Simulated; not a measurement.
Here is the system:

End structure of the (100) surface of ScAl3 in its 1x1 cell (cut with top plane Al + Sc, bottom plane 2 Al), outermost plane spacing 2.05 Å in the ideal cut:

```xyz
12
Lattice="4.1062 0.0000 0.0000 0.0000 4.1062 0.0000 0.0000 0.0000 26.5000" Properties=species:S:1:pos:R:3 pbc="T T T"
Al     0.0000     2.0531     8.0604
Al     2.0531     0.0000     8.0604
Al     2.0531     2.0531    10.1289
Sc     0.0000     0.0000    10.1795
Al     0.0000     2.0531    12.2251
Al     2.0531     0.0000    12.2251
Al     2.0531     2.0531    14.2884
Sc     0.0000     0.0000    14.2957
Al     0.0000     2.0531    16.3797
Al     2.0531     0.0000    16.3797
Al     2.0531     2.0531    18.3483
Sc     0.0000     0.0000    18.4288
```

Slab: 12 atoms, Al9Sc3, 10.3 Å thick at the start (thin: gaps and levels are the slab's own); k 9x9x1, smearing 0.1 eV, dipole-corrected; single point; on the structure that PBE left under its start's symmetry; no spin, no spin-orbit, no U.

Problem. What surface energy (mean of two unlike faces) does r2SCAN, at the PBE geometry give?

Solution. 1.46 J/m^2

Problem. What work function of the top face does r2SCAN, at the PBE geometry give?

Solution. 3.77 eV
